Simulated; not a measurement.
The parent structure is MgTe in the wurtzite structure (space group P6_3mc, No. 186; a = 4.5763 Å, c = 7.4567 Å).

Level of theory: Kohn–Sham DFT with the r2SCAN functional, run with PAW and 500 eV plane waves, spin-orbit coupling left out.

For the base:

The gap between the host's bands is 3.16 eV and the gap character comes out as direct at Γ.

The change: 0.406 holes added to each cell, a density of 3.0×10^21 cm⁻³, with a uniform compensating background at fixed cell and a 300 K Fermi–Dirac width.

Q: What happens to the Fermi level from band edge?

A: The Fermi level relative to the doped band's edge (positive inside the band; to 0.05 eV) amounts to +0.25 eV.

Q: What does the calculation give for the gap between the host's bands after the change?

A: The gap between the host's bands grows by 0.12 eV to 3.28 eV.

Q: Estimate the effect on the gap character.

A: The gap character remains direct at Γ.

Charged cell with a jellium background: band edges are those of the host's band count, energies are not comparable with the neutral cell, and many-body gap narrowing is missing. With Te present, leaving out spin-orbit coupling can change the band edges. Whether these cells are dynamically stable was not tested.
